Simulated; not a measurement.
A (0001) superlattice of 13 layers of AlN and 5 of GaN (both in the wurtzite type), in-plane lattice that of AlN; the cell holds Al13N18Ga5. The layers are 32.6 Å (AlN) and 13.3 Å (GaN) thick, and the averaged potential energy of an electron has a slope of +2.6 MV/cm × e in AlN.

All values below come from PBE (plane waves to 420 eV, PAW). No spin–orbit coupling. Its k-point mesh 9×9×1, Fermi–Dirac width 0.01 eV.

Q: What slope does periodicity ask of GaN, and what drop builds up across AlN?

A: The potential must return over a period, so the slope in GaN is −(+2.6) × 32.6 / 13.3 = -6.5 MV/cm × e if the steps at the two interfaces cancel; the supercell shows -6.1. The drop across AlN is 0.86 eV.
